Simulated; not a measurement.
Cubic perovskite BaMoO3 was calculated with PBEsol-D3(BJ) (PAW).

Settings: plane-wave cutoff 520 eV, 14×14×14 k mesh, Fermi–Dirac smearing 0.05 eV, no spin polarisation, scalar-relativistic PAW data made under PBE.

Energies at three volumes about the minimum:

| V (Å³/atom) | E − E_lowest (meV/atom) |
|---|---|
| 12.410 | 3.39 |
| 12.663 | 0.00 |
| 12.917 | 3.15 |

Problem. Fit a parabola by hand: where is the minimum, what lattice constant follows, and what is the bulk modulus?

Solution. Slopes: (0.00 − 3.39)/(12.663 − 12.410) = -13.399 and (3.15 − 0.00)/(12.917 − 12.663) = 12.402 meV/Å³. Curvature E″ = 2 × (12.402 − (-13.399))/(12.917 − 12.410) = 101.779 meV/Å⁶. From the middle of the first interval, the slope vanishes at V0 = 12.5365 − (-13.399)/101.779 = 12.668 Å³/atom. B = V0 E″ = 12.668 × 101.779 meV/Å³ × 0.1602 GPa per meV/Å³ = 207 GPa. With 5 atoms in the cube, a = (5 × 12.668)^(1/3) = 3.986 Å. The full Birch–Murnaghan fit to all volumes gives V0 = 12.663 Å³/atom and B0 = 206 GPa.

Note: the run has no spin polarisation, so it can have missed a magnetic state; the relaxation could not lower the start's symmetry, so the cell can be a saddle point above a distorted one.
